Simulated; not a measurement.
## rock-salt ZrN (1 1 1) on 4H silicon carbide (0 0 1) (film strained to the substrate, faces as cut)

A periodic stack without vacuum, rock-salt ZrN (1 1 1) on 4H silicon carbide (0 0 1) (film strained to the substrate, faces as cut): substrate slab Si8C8, film N4Zr4, surface cells [[0, 1], [-1, 0]] and [[1, 0], [0, 1]], film strained by -4.8 and -4.8 %, faces Si/C and N/Zr as cut (the silicon carbide is cut between its closely spaced Si and C planes, so each end atom keeps one bond to its slab, not three as on the usual faces; the short C–N contact below belongs to this unusual cut).

The start was prepared with a machine-learned potential, and the result is one local minimum, with the in-plane cell held and forces under 0.04 eV/Å; the film can end far from its bulk form.

Calculation: PBE (plane waves to 420 eV, PAW). Scalar-relativistic, without spin–orbit coupling; the runs are not spin-polarised; PBE gaps are too small against experiment. Its k-point mesh 12×12×1, Fermi–Dirac width 0.05 eV.

* **interface area**: 8.3 Å²
* **period**: 32.66 Å
* **gaps between the outermost planes at the two interfaces**: 1.23 and 2.08 Å
* **Si–Zr contacts across the interfaces within 1.22 times the sum of covalent radii**: 3, mean 2.74 Å
* **C–N contacts across the interfaces within 1.22 times the sum of covalent radii**: 1, mean 1.23 Å
* **estimate of the barrier**: withheld, since the two interfaces are unlike
* **slope of the mean potential energy in the substrate**: +1.8 MV/cm × e

```xyz
24
Lattice="3.0938 -0.0001 -0.0484 1.5468 2.6794 -0.0423 0.5190 0.2260 32.6572" Properties=species:S:1:pos:R:3 pbc="T T T"
Si     4.3788     2.7984     1.0039
Si     4.4586     2.8324     6.0547
Si     1.3248     1.0291     3.5810
Si     2.9517     1.9564     8.6174
C      4.4087     2.8111     2.8941
C      4.4886     2.8452     7.9509
C      1.3549     1.0419     5.4843
C      2.9819     1.9693    10.5198
Si     4.5386     2.8667    11.1187
Si     4.6189     2.9016    16.1832
Si     1.4850     1.0978    13.7125
Si     3.1124     2.0263    18.7513
C      4.5687     2.8797    13.0158
C      4.6494     2.9151    18.0944
C      1.5153     1.1110    15.6159
C      3.1431     2.0411    20.5940
N      3.1629     2.0500    21.8199
N      3.2087     0.2838    24.7058
N      1.7057     1.1961    27.5108
N      3.2958     2.1077    30.2164
Zr     1.6411     1.1679    23.4163
Zr     3.2305     2.0796    26.0802
Zr     3.2743     0.3121    28.8587
Zr     1.7709     1.2240    31.6394
```
